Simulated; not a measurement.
## CdSe: element substitutions

Take CdSe in the zinc blende structure (space group F-43m, No. 216) as the base.

```yaml
crystal:
  lattice:
    - [0.00000, 3.06666, 3.06666]
    - [3.06666, 0.00000, 3.06666]
    - [3.06666, 3.06666, 0.00000]
  atoms:
    - { symbol: Se, position: [0.75000, 0.75000, 0.75000] }
    - { symbol: Cd, position: [0.00000, 0.00000, 0.00000] }
```

Each row replaces one element on all its sites; cell and atoms are relaxed.

Method: r2SCAN (PAW, scalar-relativistic without spin-orbit coupling), earlier PAW set.

| change | lattice parameter a | band gap |
|---|---|---|
| base | 6.133 Å | 1.03 eV |
| Se → Br | 6.767 Å | zero |
| Se → Pb | 6.674 Å | zero |
| Cd → Zn | 5.666 Å | 1.86 eV |

Stability against distortions was not tested. As relaxed here, CdBr and CdPb are hypothetical phases, not in the database extracts checked. All final runs are without spin polarisation. An odd electron count without spin: CdBr.
